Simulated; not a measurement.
A geometry from early in the relaxation of Cl on the 1x1 (100) surface of rock-salt TiC (cut with top plane C + Ti), one in a 2x2 cell, started at the site 'bridge C-Ti (span 2.2 Å)'.

Host crystal: rock-salt TiC, a metal or without a clear band gap (PBE).

```yaml
crystal:
  lattice:
    - [6.12783, 0.00000, 0.00000]
    - [0.00000, 6.12783, 0.00000]
    - [0.00000, 0.00000, 25.50000]
  atoms:
    - { symbol: C, position: [0.00000, 0.00000, 0.37102] }
    - { symbol: C, position: [0.00000, 0.50000, 0.37102] }
    - { symbol: C, position: [0.50000, 0.00000, 0.37102] }
    - { symbol: C, position: [0.50000, 0.50000, 0.37102] }
    - { symbol: Ti, position: [0.25000, 0.25000, 0.37574] }
    - { symbol: Ti, position: [0.25000, 0.75000, 0.37574] }
    - { symbol: Ti, position: [0.75000, 0.25000, 0.37574] }
    - { symbol: Ti, position: [0.75000, 0.75000, 0.37574] }
    - { symbol: C, position: [0.25000, 0.25000, 0.45751] }
    - { symbol: C, position: [0.25000, 0.75000, 0.45751] }
    - { symbol: C, position: [0.75000, 0.25000, 0.45751] }
    - { symbol: C, position: [0.75000, 0.75000, 0.45751] }
    - { symbol: Ti, position: [0.00000, 0.00000, 0.45820] }
    - { symbol: Ti, position: [0.00000, 0.50000, 0.45820] }
    - { symbol: Ti, position: [0.50000, 0.00000, 0.45820] }
    - { symbol: Ti, position: [0.50000, 0.50000, 0.45820] }
    - { symbol: C, position: [0.00097, 0.00097, 0.54320] }
    - { symbol: C, position: [0.00043, 0.50039, 0.54260] }
    - { symbol: C, position: [0.50039, 0.00043, 0.54260] }
    - { symbol: C, position: [0.50086, 0.50086, 0.54196] }
    - { symbol: Ti, position: [0.24832, 0.24832, 0.54148] }
    - { symbol: Ti, position: [0.24960, 0.75136, 0.54217] }
    - { symbol: Ti, position: [0.75136, 0.24960, 0.54217] }
    - { symbol: Ti, position: [0.75065, 0.75065, 0.54196] }
    - { symbol: C, position: [0.25896, 0.25896, 0.62686] }
    - { symbol: C, position: [0.25318, 0.74796, 0.62748] }
    - { symbol: C, position: [0.74796, 0.25318, 0.62748] }
    - { symbol: C, position: [0.75185, 0.75185, 0.62897] }
    - { symbol: Ti, position: [0.00015, 0.00015, 0.62906] }
    - { symbol: Ti, position: [0.00153, 0.50236, 0.62477] }
    - { symbol: Ti, position: [0.50236, 0.00153, 0.62477] }
    - { symbol: Ti, position: [0.50225, 0.50225, 0.62362] }
    - { symbol: Cl, position: [0.11614, 0.11614, 0.71551] }
```

Model: 33-atom slab, 6.6 Å thick at the start under the adsorbate (thin: gaps and levels are the slab's own), 5x5x1 mesh, Fermi-Dirac 0.1 eV, dipole correction, one frame; symmetry of the start imposed; no spin, no spin-orbit, no U, no dispersion correction.

Q: Which of the free atoms feel forces over three tenths of the largest in PBE, and what are they? Held atoms (counted from 1): 1, 2, 3, 4, 5, 6, 7, 8, 9, 10, 11, 12, 13, 14, 15, 16.

A: 

| atom | Fx (eV/Å) | Fy | Fz |
|---|---|---|---|
| C25 | 0.19 | 0.19 | -0.30 |
| Cl33 | -0.17 | -0.17 | 0.29 |
| C17 | 0.02 | 0.02 | -0.30 |
| Ti21 | -0.03 | -0.03 | 0.22 |
| C28 | 0.13 | 0.13 | 0.01 |
| Ti29 | 0.03 | 0.03 | 0.19 |
| Ti32 | -0.10 | -0.10 | -0.01 |
| C20 | 0.07 | 0.07 | -0.08 |
